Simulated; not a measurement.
Consider a (111) superlattice of 4 double layers of MgSe and 5 of CdSe (both in the zinc blende type), in-plane lattice that of MgSe; the cell holds Mg4Se9Cd5 (MgSe and CdSe held in this type, which need not be the stable form). Offsets are the edge of CdSe less that of MgSe. Slopes are taken along the normal, in the direction from a cation to the Se bonded straight above it.

Levels used, each named beside its values: PBE (plane waves to 420 eV, PAW); HSE06 (plane waves to 420 eV, PAW). Geometries and values that name no level are of the first. Spin–orbit coupling is left out; PBE gaps are too small against experiment. Its k-point mesh 9×9×1, Fermi–Dirac width 0.01 eV. HSE06 ran on meshes of its own (6×6×2); its edges and gaps are taken over the mesh and over extra points off it, mostly where PBE has its edges.

**Question.** Predict its period, gap and band alignment.

**Answer.** The period comes out as 32.21 Å and the in-plane lattice vector is 4.239 Å. The strain of bulk CdSe held on this lattice, in plane and along the normal is -3.24 %, then +2.73 %, the PBE gap of the superlattice over the mesh and listed points off it is 0.83 eV and the slope of the mean potential energy in MgSe is +0.5 MV/cm × e. The slope of the mean potential energy in CdSe is -0.6 MV/cm × e. The valence offset, CdSe less MgSe (PBE) is +0.86 eV. The valence offset, CdSe less MgSe (HSE06 edges on the PBE line-up) is +0.93 eV, the conduction offset, CdSe less MgSe (HSE06 edges on the PBE line-up) is -1.21 eV and the alignment (HSE06 edges on the PBE line-up) is type I (straddling).
